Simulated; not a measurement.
The starting structures come from a database of crystals and need not be the phases stable at ambient conditions.

 Where the default PAW files enter, the runs use the earlier of the program's two default sets.

By LDA and PBEsol, the system below comes out a metal.

Data:

```yaml
crystal:
  lattice:
    - [3.81126, 0.00000, 0.00000]
    - [1.90563, 4.45257, 0.00000]
    - [1.90563, 0.00000, 1.90563]
  atoms:
    - { symbol: Fe, position: [0.33963, 0.32074, 0.00000] }
    - { symbol: Fe, position: [0.66037, 0.67926, 0.00000] }
    - { symbol: Si, position: [0.00000, 0.00000, 0.00000] }
```

Space group of this cell: I4/mmm. The cell is taken as given; by PBEsol its mean pressure is -8.6 GPa.

Signs of the converged moments (0: under 0.4 μB), in the order of the atoms: + + 0.

The current runs along the normal of the first two printed vectors, the (110) plane. All runs by the program, plane waves and PAW, without spin-orbit coupling; the base is PBEsol.

```csv
run,mean pressure (GPa),"G/A, both spins (10¹⁵ S/m²)"
base,-8.6,0.85
all lengths scaled by 0.98,6.3,…
all lengths scaled by 1.02,-19.2,…
lda in place of pbesol,-15.5,0.88
"lengths across the current scaled by 0.98, ions clamped",0.9,0.90
"lengths across the current scaled by 1.02, ions clamped",-16.0,0.86
"lengths along the current scaled by 0.97, ions clamped",-1.4,0.86
"lengths along the current scaled by 1.03, ions clamped",-14.0,0.86
```

Problem. Some entries are withheld; supply them.

Solution. 
- all lengths scaled by 0.98, G/A, both spins (10¹⁵ S/m²): 0.92
- all lengths scaled by 1.02, G/A, both spins (10¹⁵ S/m²): 0.87
